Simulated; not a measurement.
Seebeck coefficient (μV/K, mean over directions) of n-type BN (P6_3/mmc) against carrier density, the program with PBEsol+D3BJ, rigid bands. Computed gap 3.39 eV; densities at which minority carriers matter at this gap, or further valleys turn the trend, are left out. Conductivity mass 0.51 mₑ (harmonic mean over directions), N_c = 1.8e19 cm⁻³ at 300 K.

| electron density | 300 K | 500 K |
|---|---|---|
| 1e16 cm⁻³ | -865 | ? |
| 1e17 cm⁻³ | -666 | -735 |
| 1e18 cm⁻³ | -468 | -536 |
| 3e18 cm⁻³ | -375 | -442 |
| 1e19 cm⁻³ | -274 | ? |
| 3e19 cm⁻³ | -187 | -249 |
| 1e20 cm⁻³ | -107 | -158 |
| 3e20 cm⁻³ | -57 | ? |
| 1e21 cm⁻³ | -29 | -48 |

**Question.** Fill in the missing entries.

**Answer.** 
- 1e16 cm⁻³, 500 K: -933
- 1e19 cm⁻³, 500 K: -340
- 3e20 cm⁻³, 500 K: -92

Rigid bands with a gap fixed in temperature, one relaxation time for all states, no polarons or phonon drag, and whether or not such doping can be reached. Spin-orbit coupling is left out. Geometry: cell and atoms relaxed with PBEsol+D3(BJ).
